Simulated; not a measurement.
We consider CsCl-type TlI (high-temperature phase), described by r²SCAN+SOC (PAW).

Settings: plane-wave cutoff 560 eV, 8×8×8 k mesh, Fermi–Dirac smearing 0.01 eV, PAW data made under PBE.

Cell (measured lattice):

Space group Pm-3m (No. 221); a = 4.2050 Å, b = 4.2050 Å, c = 4.2050 Å, α = 90.00°, β = 90.00°, γ = 90.00°

```csv
atom,site,symmetry,x,y,z
Tl,1a,m-3m,0.0000,0.0000,0.0000
I,1b,m-3m,0.5000,0.5000,0.5000
```

**Question.** What does this level give for the band gap, smallest direct gap on the k points sampled and direct gap at Γ?

**Answer.** 
- band gap: 1.08 eV (indirect)
- smallest direct gap on the k points sampled: 2.03 eV
- direct gap at Γ: 6.04 eV

Note: cell and atoms aren't relaxed at this level (pressure 0.4 GPa).

Static lattice: no zero-point or thermal effects.

The result took very roughly 2.4 core-minutes.
